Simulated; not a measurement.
# How far PBE and PBEsol part for InAgTe2, uniaxial strain ε_yy = +0.78 %

Consider InAgTe2 in the chalcopyrite structure (space group I-42d, No. 122; a = 6.569 Å, c = 13.003 Å). Axes: x, y, z lie along a, b, c of the conventional cell.

(Cell as relaxed with PBE.)

Levels (PAW): PBE (420 eV, no spin-orbit coupling); PBEsol (420 eV, scalar-relativistic without spin-orbit coupling).

Each level relaxes its own structure.

| base | PBE | PBEsol |
|---|---|---|
| volume per atom | 35.07 Å³ | 33.00 Å³ |
| lattice parameter a | 6.569 Å | 6.431 Å |

The change: the cell is stretched by 0.78 % along y with no lateral relaxation; the atoms relax in the strained cell.

| quantity | PBE | PBEsol |
|---|---|---|
| energy relative to the base (free energy F) | +0.3 meV/atom | … |
| pressure (mean of the normal stresses, compression positive) | -0.3 GPa | … |
| shortest interatomic distance | 2.822 Å | … |

Question: Predict the PBEsol column.

Answer: 
- energy relative to the base (free energy F), PBEsol: +0.3 meV/atom
- pressure (mean of the normal stresses, compression positive), PBEsol: -0.3 GPa
- shortest interatomic distance, PBEsol: 2.754 Å

PBE's shortest interatomic distance lies 0.068 Å above PBEsol's (2.5 %); the two agree on the energy relative to the base and pressure. Neither level is exact; PBEsol is the comparison here, not a measurement.

Stability against distortions was not tested. All final runs are without spin polarisation.
